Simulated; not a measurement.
## C (diamond structure), cut as [110] fin, 1.34 nm by 4.04 nm, 6 periods a cell, H-ended

Cell contents C1560H276 (1836 atoms). The cell is periodic, with vacuum round the object.

These are PBE, support functions at accuracy medium on the grid of 420 eV (PAW) values and carry that method's errors.

Basis: localised support functions (accuracy medium) on a full density matrix. k-points: zone centre alone; occupations: fixed; spin polarisation not allowed. Spin-orbit coupling is left out.

 The period along the axis is held at the bulk value.

```yaml
electronic_character: not metallic
gap at the zone centre of the supercell (an upper bound where the edges lie off it): 2.38 eV
depth_of_the_highest_filled_level_under_the_vacuum_level: 3.60 eV
depth_of_the_lowest_empty_level_under_the_vacuum_level: 1.22 eV (so near the vacuum level it may be a loosely bound state that hangs on the width of the vacuum)
weight_of_the_highest_filled_level_on_the_ending_and_the_atoms_that_carry_it: 0.03
weight_of_the_lowest_empty_level_on_the_ending_and_the_atoms_that_carry_it: 0.96
number of neighbours within 1.846 Å (ending not counted): 3 for 276 atoms, 4 for 1284 atoms
mean C-C distance (least to greatest): 1.550 Å (1.508 to 1.628)
cost_of_relaxation_and_final_run: around 10 core-hours (rough)
```
